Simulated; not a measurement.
A 16-atom cell of Cd(S,Se) started in the wurtzite structure, site fractions S 0.125, Se 0.875, short-range order -0.14 in the first shell of the mixed sites (0 is random, a negative value favours unlike neighbours), space group Pm at the end. The mixed sublattice has 8 sites.

The mixing enthalpy is taken against the end members in the wurtzite type, relaxed in the same cell and mesh.

All values below come from PBE (plane waves to 420 eV, PAW). No spin–orbit coupling; PBE gaps are too small against experiment. Its k-point mesh 3×4×4, Fermi–Dirac width 0.01 eV.

| cell | energy at zero smearing (eV) |
|---|---|
| CdS | -73262.646 |
| CdSe | -109798.348 |
| Cd8SSe7 | -105231.357 |

### Question
Work out the mixing enthalpy per mixed site and the interaction parameter Ω of a regular solution.

### Answer
With x = 7/8 of the second end member, ΔH = [-105231.357 − 1/8 × (-73262.646) − 7/8 × (-109798.348)] / 8 = 4 meV against the separate end members. Ω = ΔH / x(1 − x) = 32 meV, which puts the top of the miscibility gap of this model at Ω / 2k = 190 K.
